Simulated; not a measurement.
One hop of O vacancy in polar orthorhombic ZrO2, charge +2 (a nearby O jumps into the vacancy, along (0.44, -0.10, 0.01) of the unit cell), with all lengths of the cell changed by ±1 % against the relaxed PBE lattice. The numbers are results of PBE, PAW (plane waves to 420 eV), not measurements. Climbing-image NEB relaxed at the Γ point, 96 sites, energies on a shifted 2×2×2 k-mesh at fixed geometry, static nuclei, no finite-size correction.

In the compressed cell the barrier is 0.55 eV, with neighbours at the saddle O at 2.45; Zr at 1.96, Zr at 2.12 Å.

What is it in the stretched cell?

0.51 eV, with neighbours at the saddle O at 2.53; Zr at 2.00, Zr at 2.16 Å. The two differ by less than the calculation resolves.
